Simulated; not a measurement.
**1T (CdI2-type) NiTe2 (model structure): lattice constant a by level of theory**

No measured value is used here.

```
level (code)           value (Å)
---------------------  ---------
LDA               3.794
PBE               3.886
PBEsol            3.826
PBE-D3(BJ)        3.841
PBE-D4            3.843
r²SCAN-D4         3.848
r²SCAN+rVV10      3.845
```

The crystal itself was run without spin with PBE-D3(BJ), PBE-D4. K meshes differ between the levels. The program's density-functional and Hartree–Fock values are scalar-relativistic unless marked +SOC, with PAW data made under PBE.

A model structure was made by putting elements into a prototype or built by hand; it is no filed structure, need not be a known phase, and can be a saddle point held by its symmetry.

The program is a code for electronic structure.
